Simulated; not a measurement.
```
CELL_PARAMETERS angstrom
     22.50000     0.00000     0.00000
      0.00000    21.50000     0.00000
      0.00000     0.00000     3.08015
ATOMIC_POSITIONS crystal
  Mg 0.25302 0.50000 0.00000
  Mg 0.33360 0.37847 0.00000
  Mg 0.33360 0.62153 0.00000
  Mg 0.37836 0.26080 0.50000
  Mg 0.37638 0.50000 0.50000
  Mg 0.37836 0.73920 0.50000
  Mg 0.46035 0.38012 0.50000
  Mg 0.46035 0.61988 0.50000
  Mg 0.49969 0.25563 0.00000
  Mg 0.49996 0.50000 0.00000
  Mg 0.49969 0.74437 0.00000
  Mg 0.58288 0.38193 0.00000
  Mg 0.58288 0.61807 0.00000
  Mg 0.62087 0.26204 0.50000
  Mg 0.62335 0.50000 0.50000
  Mg 0.62087 0.73796 0.50000
  Mg 0.70718 0.37913 0.50000
  Mg 0.70718 0.62087 0.50000
  Mg 0.74515 0.50000 0.00000
```

All values below come from PBE (plane waves to 420 eV, PAW). Mesh 1×1×20. No spin polarisation. Periodic along z alone, with about 11 Å of vacuum beside it. A model structure. Only distortions within the start's symmetry and period were free. Buckling under compression is shut out by symmetry and the short period.

Task: Say what this body is, and give its properties.

Result: Bare Mg wire along [11-20], 19 atoms a period. An idealised model, cut from the bulk lattice.
```
Item                                                                                                                   Value
--------------------------------------------------------------------  ------------------------------------------------------
largest distance between nuclei across the axis                                                                      11.62 Å
energy over the bulk Mg                                                                                        +298 meV/atom
PBE gap                                                                                                 none (under 0.01 eV)
crossings of the Fermi level between Γ and the zone edge (49 points)  14, each for both spins (ideal conductance 14 × 2e²/h)
axial stiffness dF/dε                                                                                                 105 nN
```
